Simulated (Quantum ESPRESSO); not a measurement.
## Input and output of a self-consistent single point for a (001) slab of PbTiO3 (cut from a parent of space group no. 99; 10 atoms in the cell) (Quantum ESPRESSO)

Method of the run: PBE, PseudoDojo standard norm-conserving (PBE) pseudopotentials (plane waves; Quantum ESPRESSO).

The input file:

```fortran
&control
   calculation = 'scf',
   prefix = 'PbTiO3',
   outdir = './tmp/',
   pseudo_dir = './',
   tprnfor = .true.,
   tstress = .true.,
/
&system
   ibrav = 6,
   celldm(1) = 7.4812178575,
   celldm(3) = 5.226161878708,
   nat = 10,
   ntyp = 3,
   ecutwfc = 85,
   occupations = 'smearing',
   smearing = 'gaussian',
   degauss = 0.0036749,
/
&electrons
   conv_thr = 1.0d-10,
   mixing_beta = 0.2,
   mixing_mode = 'local-TF',
/
ATOMIC_SPECIES
Ti    47.8670  Ti.upf
Pb   207.2000  Pb.upf
O     15.9990  O.upf
ATOMIC_POSITIONS crystal
Ti    0.5000000000    0.5000000000    0.4462440000
Ti    0.5000000000    0.5000000000    0.6468260000
Pb    0.0000000000    0.0000000000    0.3383310000
Pb    0.0000000000    0.0000000000    0.5389130000
O     0.5000000000    0.5000000000    0.3607960000
O     0.0000000000    0.5000000000    0.4610870000
O     0.5000000000    0.0000000000    0.4610870000
O     0.5000000000    0.5000000000    0.5613780000
O     0.0000000000    0.5000000000    0.6616690000
O     0.5000000000    0.0000000000    0.6616690000
K_POINTS automatic
5 5 1  0 0 0
```

Output (repeated stretches shortened):

```
     G-vector sticks info
     --------------------
     sticks:   dense  smooth     PW     G-vecs:    dense   smooth      PW
     Sum        1513    1513    421               231309   231309   33877

     bravais-lattice index     =            6
     lattice parameter (alat)  =       7.4812  a.u.
     unit-cell volume          =    2188.2642 (a.u.)^3
     number of atoms/cell      =           10
     number of atomic types    =            3
     number of electrons       =        88.00
     number of Kohn-Sham states=           53
     kinetic-energy cutoff     =      85.0000  Ry
     charge density cutoff     =     340.0000  Ry
     scf convergence threshold =      1.0E-10
     mixing beta               =       0.2000
     number of iterations used =            8  local-TF  mixing
     Exchange-correlation= PBE
                           (   1   4   3   4   0   0   0)

     crystal axes: (cart. coord. in units of alat)
               a(1) = (   1.000000   0.000000   0.000000 )
               a(2) = (   0.000000   1.000000   0.000000 )
               a(3) = (   0.000000   0.000000   5.226162 )

     reciprocal axes: (cart. coord. in units 2 pi/alat)
               b(1) = (  1.000000  0.000000  0.000000 )
               b(2) = (  0.000000  1.000000  0.000000 )
               b(3) = (  0.000000  0.000000  0.191345 )

     ./Ti.upf
     Pseudo is Norm-conserving + core correction, Zval = 12.0
     Using radial grid of 1586 points,  6 beta functions with:

     ./Pb.upf
     Pseudo is Norm-conserving + core correction, Zval = 14.0
     Using radial grid of 1692 points,  8 beta functions with:

     ./O.upf
     Pseudo is Norm-conserving + core correction, Zval =  6.0
     Using radial grid of  936 points,  5 beta functions with:

     atomic species   valence    mass     pseudopotential
     Ti               12.00    47.86700     Ti( 1.00)
     Pb               14.00   207.20000     Pb( 1.00)
     O                 6.00    15.99900     O ( 1.00)

      8 Sym. Ops. (no inversion) found

   Cartesian axes

     site n.     atom                  positions (alat units)
         1        Ti     tau(   1) = (   0.5000000   0.5000000   2.3321434  )
         2        Ti     tau(   2) = (   0.5000000   0.5000000   3.3804174  )
         3        Pb     tau(   3) = (   0.0000000   0.0000000   1.7681726  )
         4        Pb     tau(   4) = (   0.0000000   0.0000000   2.8164466  )
         5        O      tau(   5) = (   0.5000000   0.5000000   1.8855783  )
         6        O      tau(   6) = (   0.0000000   0.5000000   2.4097153  )
         7        O      tau(   7) = (   0.5000000   0.0000000   2.4097153  )
         8        O      tau(   8) = (   0.5000000   0.5000000   2.9338523  )
         9        O      tau(   9) = (   0.0000000   0.5000000   3.4579893  )
        10        O      tau(  10) = (   0.5000000   0.0000000   3.4579893  )

     number of k points=     6  Gaussian smearing, width (Ry)=  0.0037
                       cart. coord. in units 2pi/alat
        k(    1) = (   0.0000000   0.0000000   0.0000000), wk =   0.0800000
        k(    2) = (   0.0000000   0.2000000   0.0000000), wk =   0.3200000
        k(    3) = (   0.0000000   0.4000000   0.0000000), wk =   0.3200000
        k(    4) = (   0.2000000   0.2000000   0.0000000), wk =   0.3200000
        k(    5) = (   0.2000000   0.4000000   0.0000000), wk =   0.6400000
        k(    6) = (   0.4000000   0.4000000   0.0000000), wk =   0.3200000

     Dense  grid:   231309 G-vectors     FFT dimensions: (  45,  45, 240)

     Initial potential from superposition of free atoms

     starting charge      87.9925, renormalised to      88.0000

     negative rho (up, down):  2.004E-05 0.000E+00

     Self-consistent Calculation

     iteration #  1     ecut=    85.00 Ry     beta= 0.20
     Davidson diagonalization with overlap
     ethr =  1.00E-02,  avg # of iterations =  2.0

     total energy              =    -716.51630751 Ry
     estimated scf accuracy    <       5.38554300 Ry

     iteration #  2     ecut=    85.00 Ry     beta= 0.20
     Davidson diagonalization with overlap
     ethr =  6.12E-03,  avg # of iterations =  1.0

     total energy              =    -715.55007197 Ry
     estimated scf accuracy    <       3.39150764 Ry

     iteration #  3     ecut=    85.00 Ry     beta= 0.20
     Davidson diagonalization with overlap
     ethr =  3.85E-03,  avg # of iterations =  2.3

     total energy              =    -716.03975935 Ry
     estimated scf accuracy    <       1.43892100 Ry

   [... 40 blocks of this kind left out ...]

     iteration # 44     ecut=    85.00 Ry     beta= 0.20
     Davidson diagonalization with overlap
     ethr =  1.69E-13,  avg # of iterations =  4.7

     total energy              =    -715.89287428 Ry
     estimated scf accuracy    <          1.1E-10 Ry

     iteration # 45     ecut=    85.00 Ry     beta= 0.20
     Davidson diagonalization with overlap
     ethr =  1.21E-13,  avg # of iterations =  5.7

     End of self-consistent calculation

          k = 0.0000 0.0000 0.0000 ( 28911 PWs)   bands (ev):

   -56.5868 -54.6573 -32.9929 -32.8112 -32.8112 -31.1667 -30.8121 -30.8121
   -17.3570 -17.0676 -16.7614 -16.7524 -16.7524 -16.6414 -16.4418 -16.4405
   -15.3708 -14.6244 -14.4455 -14.4455 -14.4019 -14.3547 -14.2268 -13.9387
    -7.7287  -5.6820  -3.1940  -3.1940  -2.9954  -2.9954  -2.9942  -2.1668
    -1.4762  -1.0168  -1.0091  -1.0091  -0.9219  -0.9219  -0.3506  -0.3506
     0.1311   1.1065   1.5567   1.6122   1.6122   1.9966   3.2883   3.2883
     4.1756   4.2255   4.6180   5.1201   5.1201

          k = 0.0000 0.2000 0.0000 ( 28896 PWs)   bands (ev):

   -56.5864 -54.6569 -32.9920 -32.8302 -32.8105 -31.1660 -30.8300 -30.8115
   -17.2364 -16.9939 -16.7573 -16.7516 -16.7351 -16.6525 -16.4829 -16.4122
   -15.3188 -14.5482 -14.4444 -14.4157 -14.4121 -14.2936 -14.2463 -13.8969
    -7.8063  -5.9199  -3.4244  -3.3184  -3.0715  -2.8645  -2.6530  -2.3595
    -1.6276  -1.3969  -1.3108  -1.0876  -0.9074  -0.8542  -0.5564  -0.2825
     0.3877   1.0685   1.1381   1.3007   1.7144   2.5339   2.9873   3.3191
     3.5675   4.7333   4.7345   4.8891   5.0757

   [... 4 blocks of this kind left out ...]

     the Fermi energy is     1.6791 ev

!    total energy              =    -715.89287428 Ry
     estimated scf accuracy    <          6.7E-11 Ry
     smearing contrib. (-TS)   =      -0.00092923 Ry
     internal energy E=F+TS    =    -715.89194505 Ry

     The total energy is F=E-TS. E is the sum of the following terms:
     one-electron contribution =   -4266.31199351 Ry
     hartree contribution      =    2159.53951626 Ry
     xc contribution           =    -162.58396698 Ry
     ewald contribution        =    1553.46449919 Ry

     convergence has been achieved in  45 iterations

     Forces acting on atoms (cartesian axes, Ry/au):

     atom    1 type  1   force =     0.00000000    0.00000000    0.08704518
     atom    2 type  1   force =     0.00000000    0.00000000    0.06458367
     atom    3 type  2   force =     0.00000000    0.00000000    0.03377693
     atom    4 type  2   force =     0.00000000    0.00000000    0.07574565
     atom    5 type  3   force =     0.00000000    0.00000000   -0.07256649
     atom    6 type  3   force =     0.00000000    0.00000000   -0.03638279
     atom    7 type  3   force =     0.00000000    0.00000000   -0.03638279
     atom    8 type  3   force =     0.00000000    0.00000000   -0.07981872
     atom    9 type  3   force =     0.00000000    0.00000000   -0.01800032
     atom   10 type  3   force =     0.00000000    0.00000000   -0.01800032

     Total force =     0.183190     Total SCF correction =     0.000023

          total   stress  (Ry/bohr**3)                   (kbar)     P=      -23.63
  -0.00027835   0.00000000   0.00000000          -40.95        0.00        0.00
   0.00000000  -0.00027835   0.00000000            0.00      -40.95        0.00
   0.00000000   0.00000000   0.00007478            0.00        0.00       11.00

   JOB DONE.
```

The run converged in 45 iterations.

The starting cell has typed, rounded lattice constants, without a prior relaxation at this level. The slab is cut from that crystal, and its faces are unrelaxed. Its lattice was rescaled in the plane by a random factor within 2.5 % of one. Spin polarisation is off, so a magnetic state, if there is one, cannot be reached. The two faces of this cut differ, and no dipole correction was used. Forces in this geometry exceed 1 eV/Å.

Cost on one core of a shared machine: roughly 20 min.
